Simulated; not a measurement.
GaP under load (space group Imm2): band-edge transport data

Consider the following.

```xyz
2
Lattice="-0.0400 2.6815 2.7525 2.6815 -0.0400 2.7525 2.6415 2.6415 0.0000" Properties=species:S:1:pos:R:3 pbc="T T T"
Ga     0.0000     0.0000    -0.0119
P      1.3208     1.3208     1.3881
```

All values below come from r2SCAN with spin-orbit coupling, rigid bands (plane waves, PAW). Condition of this run: uniaxial stress along [110] of 4.2 GPa (compression positive) (the target of the relaxation). Cell: cell and atoms relaxed with PBEsol, then loaded as said.

band gap: 1.52 eV
electron conductivity mass (300 K, dilute): 0.40 (x), 0.40 (y), 0.25 (z) mₑ
hole conductivity mass (300 K, dilute): 0.25 (x), 0.25 (y), 0.42 (z) mₑ (from the diagonal of the conductivity tensor along the cubic axes; its xy term is nearly as large as xx, so holes are much lighter along the stress axis [110] than along [1-10])
effective density of states N_c (300 K): 2.4e19 cm⁻³
effective density of states N_v (300 K): 8.9e18 cm⁻³
density-of-states mass, electrons: 0.98 mₑ
density-of-states mass, holes: 0.50 mₑ
Seebeck coefficient, n-type 1e19 cm⁻³, 300 K: -298 μV/K
Seebeck coefficient, p-type 1e19 cm⁻³, 300 K: 216 μV/K

Rigid bands; masses and Seebeck coefficients take one relaxation time τ for all states and one kind of carrier; polarons and phonon drag are left out. Geometry: cell and atoms relaxed with PBEsol.
